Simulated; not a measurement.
**PtS2: uniaxial strain ε_zz = −0.50 %**

The parent structure is PtS2 in the CdI2 type structure (space group P-3m1, No. 164; a = 3.5595 Å, c = 4.3825 Å; layered; relaxed with 0.1 eV smearing). Axes: x lies along a and z along c of the hexagonal cell.

The change: uniaxial strain ε_zz = −0.50 %, all other strain components held at zero; the atoms relax in the strained cell.

Level of theory: PBEsol-D3(BJ), spin-orbit coupling left out. Γ-centred 19×19×13 mesh, Fermi–Dirac width 0.1 eV.

The volume per atom drops by 0.08 Å³ to 15.95 Å³ and the space group remains P-3m1 (No. 164). The energy hardly moves and the pressure (mean of the normal stresses, compression positive) goes from zero to 0.3 GPa. The band gap is still zero and the stress (xx, yy, zz, yz, xz, xy; compression positive) is (0.2, 0.2, 0.4, 0.0, 0.0, 0.0) GPa.

Whether these cells are dynamically stable was not tested. All final runs are without spin polarisation. This level pulls the layers much too close together: c relaxed from 5.04 Å, near that of the real crystal, to 4.38 Å. Real bulk PtS2 is a semiconductor, so the zero gap is not a property of the material, and the stress along z belongs to this compressed layer stacking.
